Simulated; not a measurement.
We consider CsCl-type FeAl, described by LDA (PAW).

Numerical settings: plane-wave cutoff 520 eV, 16×16×16 k mesh, Fermi–Dirac smearing 0.1 eV, perturbation theory, force constants from a 4×4×4 q mesh, no spin polarisation, scalar-relativistic PAW data made under PBE.

Quasi-harmonic results against temperature at zero pressure (zero-point motion included, B isothermal):

| T (K) | a (Å) | linear α (10⁻⁶/K) | B (GPa) | C_P (J/K per mol of atoms) | Grüneisen γ |
|---|---|---|---|---|---|
| 100 | 2.8171 | 3.77 | 203.8 | 9.46 | 1.64 |
| 300 | 2.8212 | 9.25 | 199.0 | 22.74 | 1.67 |
| 400 | 2.8239 | 10.12 | 196.2 | 24.67 | 1.67 |
| 500 | 2.8269 | 10.70 | 193.2 | 25.88 | 1.67 |
| 800 | 2.8365 | 11.96 | 184.0 | 28.18 | 1.69 |
| 900 | 2.8400 | 12.33 | 180.8 | 28.79 | 1.69 |
| 1000 | 2.8435 | 12.69 | 177.5 | 29.36 | 1.70 |

The crystal is taken as a harmonic solid at every temperature: melting, phase changes and anharmonicity beyond the change of volume are not seen, nor the electrons' share in a metal.
